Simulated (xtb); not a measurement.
xtb 6.7.1, GFN2-xTB: Mn(hfac)(nacnac), charge 0, multiplicity 6, 37 atoms. The geometry is a generated start, not checked to be a minimum at this level.

```
Item                                                                                                           Result
------------------------  -------------------------------------------------------------------------------------------
method                                                                                                       GFN2-xTB
--acc                                                                                                     1 (default)
--etemp (K)                                                                                             300 (default)
detailed input (--input)  none: ANC optimiser, Lindh (1995) Hessian, microcycle=20, maxdispl=1.0, hlow=0.01 (default)
basis functions                                                                                                   112
valence electrons                                                                                                 133
```

Charge 0 and multiplicity 6 are set for this test and not shown to be the ground state. GFN-xTB has no spin term: --uhf 5 sets the occupations alone.

The structure is relaxed from this start with --opt LEVEL for the levels crude, sloppy, loose, lax, normal, tight, vtight, extreme, once each. Up to the end of the extreme run atoms move by at most 0.99 Å along an axis.

Choose the cheapest level whose final energy lies within 1 meV of that of extreme.

tight: 61 cycles against 85, ending 0.29 meV above.

```tsv
level	cycles	energy above the extreme run (meV)	gradient norm (eV/Å)
crude	1	13	0.12
sloppy	1	13	0.12
loose	1	13	0.12
lax	1	13	0.12
normal	10	11	0.037
tight	61	0.29	0.016
vtight	83	under 0.01	0.0027
extreme	85	—	0.0027
```
